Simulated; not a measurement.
Start of a relaxation of (Ru,Rh) alloy cell RhRu (hexagonal close-packed start), prepared with a machine-learned potential:

```
CELL_PARAMETERS angstrom
     -0.00153    -4.73927    -4.35065
     -0.00153     4.73927    -4.35065
      5.47381     0.00000     4.35255
ATOMIC_POSITIONS crystal
  Rh 0.58776 0.42052 0.24810
  Ru 0.21196 0.54510 0.00127
  Rh 0.70546 0.03923 0.99775
  Ru 0.33489 0.17091 0.74934
  Rh 0.45582 0.78978 0.49960
  Ru 0.96276 0.29459 0.50119
  Ru 0.07524 0.90947 0.25250
  Rh 0.83234 0.66415 0.75024
  Rh 0.53923 0.20546 0.49775
  Rh 0.16415 0.33234 0.25024
  Ru 0.67091 0.83489 0.24934
  Rh 0.28979 0.95582 0.99960
  Ru 0.40947 0.57524 0.75250
  Rh 0.92052 0.08776 0.74810
  Ru 0.04510 0.71196 0.50127
  Ru 0.79459 0.46276 0.00119
```

Level of theory: r2SCAN (plane waves to 500 eV, PAW). Scalar-relativistic, without spin–orbit coupling; the runs are not spin-polarised. Its k-point mesh 6×6×6, Fermi–Dirac width 0.05 eV.

Held fixed: nothing of the cell; free forces relaxed under 0.03 eV/Å.

Problem. What does it relax into, and how much energy is released?

Solution. The energy falls by 0.301 eV, and the end has space group Cc, which the start had and the run cannot lower.

```
CELL_PARAMETERS angstrom
      0.00684    -4.68107    -4.29714
      0.00684     4.68107    -4.29714
      5.40646     0.00000     4.28851
ATOMIC_POSITIONS crystal
  Rh 0.58502 0.41975 0.24694
  Ru 0.20896 0.54083 0.99790
  Rh 0.70815 0.04199 0.00210
  Ru 0.33250 0.16845 0.74764
  Rh 0.45352 0.79062 0.49744
  Ru 0.96260 0.29310 0.50272
  Ru 0.08054 0.91418 0.25257
  Rh 0.83403 0.66576 0.75269
  Rh 0.54199 0.20815 0.50210
  Rh 0.16576 0.33403 0.25269
  Ru 0.66845 0.83250 0.24764
  Rh 0.29062 0.95352 0.99744
  Ru 0.41418 0.58054 0.75257
  Rh 0.91975 0.08502 0.74694
  Ru 0.04083 0.70896 0.49790
  Ru 0.79310 0.46260 0.00272
```
